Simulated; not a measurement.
Starting structure for the (111) surface of MnP-type NiSi in its 1x1 cell (cut with top plane Ni, bottom plane Ni), outermost plane spacing 0.27 Å in the ideal cut (one of several cuts of this face), with 2 Ni a cell over the bulk's ratio.

```xyz
34
Lattice="6.1721 0.0000 0.0000 -1.8328 6.2863 0.0000 0.0000 0.0000 26.5000" Properties=species:S:1:pos:R:3 pbc="T T T"
Ni     3.9161     5.6671     8.0742
Ni     4.7623     1.8844     8.3441
Si     2.4889     1.5950     9.0803
Ni     0.7599     3.1360     9.2936
Si     2.1871     4.9174     9.4373
Si     4.6585     3.8992     9.5014
Ni    -0.0863     5.6806     9.6451
Si     0.0175     0.9352     9.8585
Ni     3.9161     0.6459    10.5946
Ni     2.9295     3.1495    10.8645
Si     0.6560     2.8602    11.6007
Ni    -1.0730     4.4012    11.8140
Si     0.3543     6.1826    11.9577
Si     2.8256     5.1643    12.0219
Ni    -0.0863     0.6594    12.1656
Si     4.3567     2.2004    12.3789
Ni     2.0833     1.9110    13.1150
Ni     1.0966     4.4147    13.3850
Si    -1.1768     4.1253    14.1211
Ni     3.2662     5.6663    14.3344
Si     0.3543     1.1614    14.4781
Si     2.8256     0.1431    14.5423
Ni     4.2529     1.9245    14.6860
Si     2.5239     3.4655    14.8993
Ni     0.2505     3.1762    15.6355
Ni    -0.7362     5.6798    15.9054
Si     3.1624     5.3905    16.6415
Ni     3.2662     0.6451    16.8549
Si     4.6935     2.4265    16.9986
Si     0.9928     1.4083    17.0627
Ni     2.4201     3.1897    17.2064
Si     0.6911     4.7307    17.4197
Ni     4.5897     4.4413    18.1559
Ni     5.4358     0.6586    18.4258
```

Computed with PBE (plane waves to 420 eV, PAW).

Slab: 34 atoms, Ni18Si16, 10.4 Å thick at the start (thin: gaps and levels are the slab's own); k 7x6x1, smearing 0.1 eV, dipole-corrected; all atoms relaxed; symmetry of the start imposed; no spin (magnetic order not tried), no spin-orbit, no U.

### Question
Which atoms move most when this structure relaxes, how far, and what energy is gained?

### Answer
the energy falls by 1.28 eV. Moves over a fifth of the largest (Å, atoms counted from 1):

```csv
atom,Δx,Δy,Δz
Ni2,-0.24,0.12,0.33
Ni33,0.24,-0.12,-0.33
Ni1,-0.14,0.25,0.26
Ni34,0.14,-0.25,-0.26
Si6,-0.05,0.21,-0.15
Si29,0.05,-0.21,0.15
Ni4,-0.14,0.13,0.14
Ni31,0.14,-0.13,-0.14
Si3,-0.17,0.07,-0.05
Si32,0.17,-0.07,0.05
Si5,-0.12,0.09,-0.05
Si8,-0.01,0.14,0.04
Si27,0.01,-0.14,-0.04
Si30,0.12,-0.09,0.05
Ni7,-0.01,0.12,0.06
Ni28,0.01,-0.12,-0.06
Ni9,-0.07,0.05,0.07
Ni26,0.07,-0.05,-0.07
Ni10,0.01,0.06,-0.07
Ni25,-0.01,-0.06,0.07
```

Path of the relaxation:

```tsv
step	E − E_final (eV)	largest force component (eV/Å)
1	1.281	1.712
2	0.584	1.048
3	0.055	0.180
4	0.005	0.079
5	0.000	0.021
6	0.000	0.005
```
